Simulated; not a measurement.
Take WC (space group P-6m2, No. 187; a = 2.9225 Å, c = 2.8462 Å; relaxed with 0.1 eV smearing) as the base. Axes: x lies along a and z along c of the hexagonal cell.

All numbers come from PBE, PAW, 420 eV (without spin-orbit coupling).

The change: the cell is stretched by 2.50 % along x with no lateral relaxation; the atoms relax in the strained cell.

Question: Predict the new energy relative to the base and stress.

Answer: The energy goes up by 14 meV/atom; the stress (xx, yy, zz, yz, xz, xy; compression positive) amounts to (-16.0, -5.4, -4.0, 0.0, 0.0, 0.0) GPa.

Whether these cells are dynamically stable was not tested. All final runs are without spin polarisation.
